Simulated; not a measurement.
The reference is Bi2Se3 in the Bi2Te3 type structure (space group R-3m, No. 166; a = 4.082 Å, c = 27.664 Å (hexagonal axes)).

The change: the layers are restacked (one layer a cell, next layer shifted by a/√3 one way, start R-3m; a/√3 is a third of the long diagonal of a hexagonal layer's cell, and shifts in brackets are in units of the in-plane vectors) and relaxed.

Levels (PAW, earlier PAW set): PBEsol-D3(BJ) (420 eV, no SOC); r2SCAN (500 eV, no spin-orbit coupling); HSE06 (420 eV, without spin-orbit coupling); PBEsol+SOC (420 eV, noncollinear with spin-orbit coupling).

At the geometry relaxed with PBEsol-D3(BJ), these levels gave the following band gaps, in shuffled order: (a) 0.91 eV, (b) zero, (c) 0.76 eV, (d) 0.40 eV.

Match each gap to its level.

(a) HSE06; (b) PBEsol+SOC; (c) r2SCAN; (d) PBEsol-D3(BJ).

Single points use the geometry relaxed with PBEsol-D3(BJ). HSE06 was sampled on its mesh, a few special points and the semilocal edge points, so its gap is an upper bound. The spin-orbit shifts are approximate. Spin-orbit coupling, missing from the scalar runs, can matter with Bi. Whether these cells are dynamically stable was not tested. The runs without spin-orbit coupling are not spin-polarised. Gaps under 0.05 eV, about the width of the smearing, are given as zero. The zero or small gap of Bi2Se3 can change with the level of theory.
